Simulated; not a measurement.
## Response to strain in MgSe

Consider MgSe in the rock salt structure (space group Fm-3m, No. 225; a = 5.4496 Å). Axes: x, y, z lie along the cube axes.

Strains are applied to the cell and any free atomic positions relax; under biaxial strain the out-of-plane vector relaxes too.

Level of theory: PBEsol (plane waves to 420 eV, PAW, without spin-orbit coupling).

Notes on the quantities. energy relative to the base: free energy F.

```csv
"biaxial strain, plane normal [111], relaxed out of plane (%)",energy relative to the base (meV/atom)
-2.5,11.4
-2.08,7.8
-1.67,?
-1.25,2.8
-0.83,1.2
-0.42,0.3
0,0.0
```

### Question
Fit ΔE = Aε² + Bε³ (ε in %) to the rows shown and predict the withheld row.

### Answer
Least squares on the printed values gives A = 1.73 and B = -0.038 meV/atom (largest residual 0.0 meV/atom); this predicts 5.0 meV/atom, and the run gives 5.0 meV/atom, in agreement.

No phonon test of stability was made.

The program is an electronic-structure code.
